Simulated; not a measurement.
zinc blende BeTe, (001) cell, strained to Si (held in plane at the lattice of Si): strain -3.39 and -3.39 % in plane, +2.49 % along the normal after relaxing.

```xyz
4
Lattice="3.8690 0.0000 0.0000 0.0000 3.8690 0.0000 0.0000 0.0000 5.8049" Properties=species:S:1:pos:R:3 pbc="T T T"
Be     0.0000     0.0000     0.0000
Te     1.9345     0.0000     1.4512
Be     1.9345     1.9345     2.9025
Te     0.0000     1.9345     4.3537
```

Values marked by level come from PBE (plane waves to 420 eV, PAW); PBE with spin-orbit coupling (plane waves to 420 eV, PAW); HSE06 (plane waves to 420 eV, PAW). Geometries and values that name no level are of the first. Values not marked SOC have no spin–orbit coupling. Its k-point mesh 8×8×6, Fermi–Dirac width 0.01 eV. HSE06 ran on meshes of its own (5×5×4); its edges and gaps are taken over the mesh and over extra points off it, mostly where PBE has its edges.

All levels ran on one geometry.

```tsv
level	mesh	gap (eV)	valence edge over the mean potential (eV)	conduction edge (eV)
PBE	8×8×6	1.67	1.37	3.04
HSE06	5×5×4	___	___	___
PBE+SOC	8×8×6	1.37	1.67	3.04
```

Problem. Fill in the missing entries.

Solution. 
- HSE06, gap (eV): 2.33
- HSE06, valence edge over the mean potential (eV): 0.92
- HSE06, conduction edge (eV): 3.25
